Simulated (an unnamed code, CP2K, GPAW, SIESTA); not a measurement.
# One structure in several programs: K₂Se (Fm-3m, 3 atoms in the cell)

Band-structure calculation.

```
CELL_PARAMETERS angstrom
      0.00000     3.83595     3.83595
      3.83595     0.00000     3.83595
      3.83595     3.83595     0.00000
ATOMIC_POSITIONS crystal
  K  0.25000 0.25000 0.25000
  K  0.75000 0.75000 0.75000
  Se 0.00000 0.00000 0.00000
```

Shared settings, as the unnamed code writes them: kpoints.mp_grid.grid = 8 8 8; scf.occupations.method = fixed. Potentials and cutoffs stand in the table.

```tsv
code	model	gap along the path (eV)	smallest direct gap (eV)	cutoff
GPAW	LDA (Perdew-Wang 92), GPAW PAW datasets LDA (gpaw-data 1.0.1)	1.91	2.04	550 eV
unnamed code	LDA (PW92), default PAW files made with PBE	1.90	2.04	default
CP2K	LDA (Pade form), GPW, DZVP-MOLOPT-SR-GTH basis, GTH-PADE potentials (GTH_POTENTIALS)	1.97	2.11	grid 500 Ry
SIESTA	LDA PW92, numerical atomic orbitals DZP, PseudoDojo LDA standard norm-conserving potentials (rewritten from UPF to PSML)	1.64	1.65	grid 350 Ry
```

The spread over the programs that give each value: gap along the path within 0.33 eV; smallest direct gap within 0.46 eV.

CP2K and SIESTA use small atom-centred bases, whose incompleteness enters pressures, forces and empty levels differently from a plane-wave cutoff.

In the gap along the path, SIESTA stands apart from the plane-wave programs.

The starting cell comes from a database of computed structures (which also holds hypothetical and non-ambient phases and stackings), without a prior relaxation at this level.

Left out of this page: Quantum ESPRESSO and Elk (not drawn, or without a comparable value); FLEUR (with a known weakness of the program).

Keys are those of the unnamed code.
